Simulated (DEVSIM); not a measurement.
System: Cr/Ta2O5/p-Si capacitor, at 400 K.

```tsv
layer (left to right)	material	thickness (nm)	Na (cm⁻³)
1	Ta2O5	8.50	-
2	Si	1900	9.4e16
```

Metal gate on the left, work function 4.5 eV. Fixed charge at the semiconductor interface -1e11 cm⁻² (in units of +e); interface traps 8e11 cm⁻² eV⁻¹, uniform in energy, neutral level at 0.7 of the gap above the valence band.

Constants are typed, rounded textbook-type inputs, not results; the design itself was drawn at random and stands for no fabricated device. Values at 300 K; Nc and Nv go as T^1.5, mobilities as T to minus their exponent, the gap by Varshni's rule with the affinity fixed.

```csv
parameter,Ta2O5,Si
gap (eV),4.4,1.124
affinity (eV),3.3,4.05
permittivity,24,11.7
Nc (cm⁻³),-,2.86e19
Nv (cm⁻³),-,3.1e19
Varshni α (eV/K),-,0.000473
Varshni β (K),-,636
```

DEVSIM, 1D Poisson equation in equilibrium, Boltzmann statistics, complete ionisation; no quantum confinement or tunnelling. Metal contacts follow the ideal Schottky-Mott rule: no Fermi-level pinning, no interface dipoles.

The interface trap density was swept, all else fixed.

```
interface trap density (cm^-2 eV^-1)  flat-band voltage (V)  minimum of the low-frequency capacitance (μF/cm²)
------------------------------------  ---------------------  -------------------------------------------------
0                                                     -0.43                                              0.121
1e10                                                  -0.43                                              0.123
1e11                                                  -0.43                                              0.136
3e11                                                  -0.44                                              0.164
8e11                                                  -0.45                                              0.232
1e12                                                  -0.46                                              0.258
2e12                                                  -0.50                                              0.380
```

From the first row to the last the flat-band voltage goes from -0.43 to -0.50. From the first row to the last the minimum of the low-frequency capacitance goes from 0.121 to 0.380.
